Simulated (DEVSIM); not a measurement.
Device: GaP p-i-n diode, at 250 K.

| layer (left to right) | material | thickness (μm) | Nd (cm⁻³) | Na (cm⁻³) | τn (s) | τp (s) |
|---|---|---|---|---|---|---|
| 1 | GaP | 0.140 | - | 3.6e17 | 5.6e-7 | 5.6e-7 |
| 2 | GaP | 5.80 | 9.5e11 | - | 5.6e-7 | 5.6e-7 |
| 3 | GaP | 0.250 | 2.1e17 | - | 5.6e-7 | 5.6e-7 |

Left contact: ohmic. Right contact: ohmic. Voltage is applied to the left contact. Recombination: SRH at mid-gap, Auger. Mobility is μmin + (μ − μmin)/(1 + (N/Nref)^α).

This is a model device: material constants are rounded textbook-type values typed into the input, and sizes, dopings and lifetimes were drawn at random. Values at 300 K; Nc and Nv go as T^1.5, mobilities as T to minus their exponent, the gap by Varshni's rule with the affinity fixed.

```csv
parameter,GaP
gap (eV),2.26
affinity (eV),3.8
permittivity,11.1
Nc (cm⁻³),1.8e19
Nv (cm⁻³),1.9e19
μn (cm²/Vs),250
μp (cm²/Vs),150
"μn,min",10
"μp,min",10
"Nref,n",4.4e18
"Nref,p",1e18
αn,0.8
αp,0.85
T exponent of μn,1.6
T exponent of μp,1.98
Cn (cm⁶/s),1e-30
Cp (cm⁶/s),1e-30
Varshni α (eV/K),0.00058
Varshni β (K),372
```

DEVSIM, 1D drift-diffusion, Boltzmann statistics, complete ionisation; no tunnelling, impact ionisation, image-force lowering or self-heating.

Base results: dark forward voltage at 1 A/cm² (V) 1.893; potential step across the device at zero bias (V) 2.110; dark forward voltage at 100 A/cm² (V) 2.030.

Task: What follows from this one change: doping Nd of layer 3 2.1e+17 → 6.3e+16 cm^-3?

Result: dark forward voltage at 1 A/cm² 1.893 → 1.882 V; potential step across the device at zero bias 2.110 → 2.084 V; dark forward voltage at 100 A/cm² little changed (2.033 V).

Task: What follows from this one change: thickness of layer 3 0.25 → 0.087 μm?

Result: dark forward voltage at 1 A/cm² 1.893 → 1.885 V; potential step across the device at zero bias little changed (2.110 V); dark forward voltage at 100 A/cm² little changed (2.031 V).

Task: What follows from this one change: thickness of layer 2 5.8 → 9.9 μm?

Result: dark forward voltage at 1 A/cm² little changed (1.894 V); potential step across the device at zero bias little changed (2.110 V); dark forward voltage at 100 A/cm² 2.030 → 2.056 V.
